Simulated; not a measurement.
Cell and atoms of molten Si36Ge36: The frame is taken from the liquid, at a set temperature of 1700 K (mean kinetic temperature of the stretch 1534 K), run with the CHGNet potential and a short-range wall. The volume is set by the preparation, not predicted. It is a model cell: composition and starting density were chosen by hand, and all elements were melted together. Levels lie close to the Fermi energy in this frame, and no moments were tried. The stretch lasted under a few ps.

```
GeSi
1.0
   11.82087     0.00000     0.00000
    0.00000    11.82087     0.00000
    0.00000     0.00000    11.82087
Si Ge
36 36
Direct
  0.92112   0.13011   0.00543
  0.63601   0.93149   0.18538
  0.79368   0.03433   0.63587
  0.24318   0.42069   0.10494
  0.42594   0.47971   0.81039
  0.03590   0.32853   0.53251
  0.33693   0.17586   0.37821
  0.61096   0.69927   0.98628
  0.01427   0.61859   0.26315
  0.37662   0.03819   0.74280
  0.29352   0.92464   0.61528
  0.49379   0.76576   0.12542
  0.60583   0.05175   0.56487
  0.36496   0.51253   0.47168
  0.14234   0.11958   0.00940
  0.69718   0.06259   0.33500
  0.00548   0.88116   0.62017
  0.55382   0.03898   0.80445
  0.86362   0.93147   0.47779
  0.32436   0.56790   0.95624
  0.40812   0.29764   0.49254
  0.87617   0.71162   0.52201
  0.82237   0.71424   0.01767
  0.60870   0.52505   0.90474
  0.39660   0.88750   0.44476
  0.75259   0.21203   0.51632
  0.03131   0.23258   0.35805
  0.18111   0.39243   0.38712
  0.16218   0.59233   0.37755
  0.54957   0.59035   0.19738
  0.03110   0.44287   0.15947
  0.80983   0.54803   0.62618
  0.36208   0.56901   0.27894
  0.20262   0.29085   0.93746
  0.75220   0.83325   0.65909
  0.05859   0.19244   0.68991
  0.05931   0.77296   0.08345
  0.01546   0.05749   0.52710
  0.08435   0.68891   0.63201
  0.05716   0.55939   0.97019
  0.59763   0.05459   0.02051
  0.76524   0.33034   0.66270
  0.87306   0.33266   0.08745
  0.56078   0.79085   0.48974
  0.74442   0.83122   0.86140
  0.24452   0.58841   0.78795
  0.13998   0.45689   0.66353
  0.47264   0.70619   0.70790
  0.63308   0.39269   0.40088
  0.30566   0.78712   0.01978
  0.84891   0.87316   0.17092
  0.57644   0.36281   0.10342
  0.36739   0.21997   0.68066
  0.02460   0.05114   0.25067
  0.48144   0.11675   0.24140
  0.08821   0.78335   0.44319
  0.70847   0.20050   0.10445
  0.01784   0.32648   0.86648
  0.57431   0.26480   0.76845
  0.26729   0.97907   0.91185
  0.66005   0.63315   0.74180
  0.03210   0.02117   0.79466
  0.21929   0.05125   0.47110
  0.70196   0.65323   0.38189
  0.80736   0.02911   0.83594
  0.87340   0.47369   0.29005
  0.84658   0.22772   0.31202
  0.15642   0.75958   0.89740
  0.57046   0.54985   0.53127
  0.38375   0.05929   0.06832
  0.18080   0.89658   0.32368
  0.16392   0.25109   0.21818
```

Method: PBE, scalar-relativistic without spin-orbit coupling (plane waves to 420 eV, PAW). Sampling: one k-point at (1/4, 1/4, 1/4); Fermi-Dirac width 0.1 eV; no spin polarisation. One k-point is coarse where levels lie close to the Fermi energy, as here: forces can move by some tenths of an eV/Å on a denser mesh.

Question: What static pressure (without the ions' kinetic part) does the frame have on this sampling and cutoff?

Answer: 0.21 GPa

Question: List the forces that the calculation returns.

Answer: 
| atom | Fx | Fy | Fz |
|---|---|---|---|
| Si1 | 0.40 | -0.13 | -0.12 |
| Si2 | -0.46 | -0.69 | -0.16 |
| Si3 | -0.25 | 0.44 | -0.56 |
| Si4 | 0.04 | 0.54 | -0.35 |
| Si5 | 0.94 | -0.51 | -0.44 |
| Si6 | -0.03 | 0.10 | 0.32 |
| Si7 | -0.99 | -0.55 | -2.06 |
| Si8 | 0.81 | 0.50 | 0.35 |
| Si9 | -0.87 | 1.02 | -1.27 |
| Si10 | -0.82 | -1.06 | 0.70 |
| Si11 | -0.34 | -1.09 | -0.86 |
| Si12 | -0.13 | 1.38 | 0.35 |
| Si13 | -0.34 | 0.39 | -0.25 |
| Si14 | -0.06 | -1.14 | 0.11 |
| Si15 | -0.78 | -0.39 | 0.54 |
| Si16 | -0.04 | -0.19 | 0.38 |
| Si17 | 0.24 | -0.92 | 1.75 |
| Si18 | 2.10 | 0.66 | 0.12 |
| Si19 | -0.85 | -0.56 | -1.35 |
| Si20 | 0.65 | -0.25 | 3.14 |
| Si21 | 0.93 | 2.47 | 1.35 |
| Si22 | -0.06 | 0.78 | -0.14 |
| Si23 | -0.13 | 0.26 | 0.19 |
| Si24 | -0.63 | -1.35 | 0.41 |
| Si25 | -1.40 | 0.56 | -0.33 |
| Si26 | -0.54 | -1.24 | -1.62 |
| Si27 | 0.35 | -0.02 | 1.64 |
| Si28 | 0.45 | -0.38 | 0.76 |
| Si29 | 1.90 | 0.09 | 0.38 |
| Si30 | 0.23 | -0.79 | 0.68 |
| Si31 | 1.50 | -0.01 | -0.67 |
| Si32 | -0.45 | -0.76 | -0.07 |
| Si33 | -0.75 | -0.64 | -0.09 |
| Si34 | 1.02 | 0.59 | 0.20 |
| Si35 | -0.21 | -0.76 | -1.42 |
| Si36 | 0.21 | 1.26 | -0.22 |
| Ge37 | -0.64 | -0.14 | 1.18 |
| Ge38 | 0.11 | 2.00 | -0.61 |
| Ge39 | -0.10 | -0.38 | 0.41 |
| Ge40 | -0.19 | -0.38 | 0.25 |
| Ge41 | -0.63 | -0.80 | -1.08 |
| Ge42 | 0.15 | 1.62 | 1.19 |
| Ge43 | 0.27 | 0.31 | -0.60 |
| Ge44 | 1.35 | -0.62 | 0.83 |
| Ge45 | 0.12 | -0.43 | 0.87 |
| Ge46 | -0.57 | 0.57 | -2.26 |
| Ge47 | -0.21 | -0.30 | -0.13 |
| Ge48 | -0.69 | 0.30 | -0.58 |
| Ge49 | 0.02 | -0.65 | -0.16 |
| Ge50 | 1.99 | -0.21 | 1.84 |
| Ge51 | 0.01 | -0.11 | -0.18 |
| Ge52 | -0.73 | 1.19 | -0.18 |
| Ge53 | -0.02 | 2.00 | -0.20 |
| Ge54 | -0.28 | -0.73 | -0.77 |
| Ge55 | 0.43 | 0.15 | 0.33 |
| Ge56 | -1.21 | -1.97 | 0.95 |
| Ge57 | 0.49 | 0.02 | 0.93 |
| Ge58 | -0.58 | 0.10 | -0.50 |
| Ge59 | -0.27 | -0.39 | 0.03 |
| Ge60 | -0.23 | 0.02 | -0.34 |
| Ge61 | 1.02 | -0.43 | -0.56 |
| Ge62 | 0.18 | -0.79 | 0.23 |
| Ge63 | -0.18 | -0.47 | 0.57 |
| Ge64 | -0.17 | 0.04 | -0.51 |
| Ge65 | 0.49 | 0.89 | 1.24 |
| Ge66 | -0.97 | -0.24 | 0.79 |
| Ge67 | -2.16 | -0.07 | -0.28 |
| Ge68 | -1.61 | 0.27 | -2.02 |
| Ge69 | -0.23 | 0.56 | 0.87 |
| Ge70 | 0.06 | 0.14 | 0.26 |
| Ge71 | 1.78 | 1.40 | -2.16 |
| Ge72 | 1.56 | -0.08 | -1.04 |
(forces in eV/Å)
